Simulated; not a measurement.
Start from SrTe in the rock salt structure (space group Fm-3m, No. 225; a = 6.607 Å). Axes: x, y, z lie along the cube axes.

Now apply this change: uniaxial strain ε_xx = −0.58 %, all other strain components held at zero, atoms relaxed at fixed cell.

Levels (PAW): PBEsol (420 eV, no spin-orbit coupling); HSE06+SOC (420 eV, spin-orbit coupling included).

The geometry is relaxed with PBEsol.

| Quantity | Value |
|---|---|
| PBEsol band gap | 1.55 eV |
| PBEsol valence-band top at Γ | 0.00, -0.01, -0.01 eV |

How does going to HSE06+SOC change the band gap and valence-band top at Γ?

The band gap increases by 0.497 eV, from 1.55 eV to 2.04 eV; the valence-band top at Γ (three highest Kramers pairs, from the VBM) becomes 0.00, -0.01, -0.96 eV (PBEsol: 0.00, -0.01, -0.01 eV).

Single points use the geometry relaxed with PBEsol. HSE06 was sampled on its mesh, a few special points and the semilocal edge points, so its gap is an upper bound. The spin-orbit shifts are approximate. Spin-orbit coupling, missing from the scalar runs, can matter with Te. Stability against distortions was not tested.
